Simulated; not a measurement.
**A computed series for Cs2AgBiBr6: response to strain**

Start from Cs$_{2}$AgBiBr$_{6}$ (space group Fm-3m, No. 225; a = 10.9963 Å).

Strains are applied to the cell and any free atomic positions relax.

Level of theory: DFT with LDA, PAW potentials and a 420 eV plane-wave cutoff, spin-orbit coupling left out.

Notes on the quantities. energy relative to the base: free energy F.

```csv
case,shortest interatomic distance,energy relative to the base,smallest direct gap,band gap
base,268.9 pm,0 meV/atom,2.20 eV,0.94 eV
isotropic strain −3.00 %,259.4 pm,+31 meV/atom,2.25 eV,0.78 eV
isotropic strain −2.25 %,261.7 pm,…,2.25 eV,0.82 eV
isotropic strain −1.50 %,264.1 pm,+7.3 meV/atom,2.23 eV,0.86 eV
isotropic strain −0.75 %,266.4 pm,…,2.21 eV,0.90 eV
```

Q: Fill in the withheld entries from the trend.

A: 
- isotropic strain −2.25 %, energy relative to the base: +17 meV/atom
- isotropic strain −0.75 %, energy relative to the base: +1.7 meV/atom

With Bi present, leaving out spin-orbit coupling can change the band edges. Whether these cells are dynamically stable was not tested.
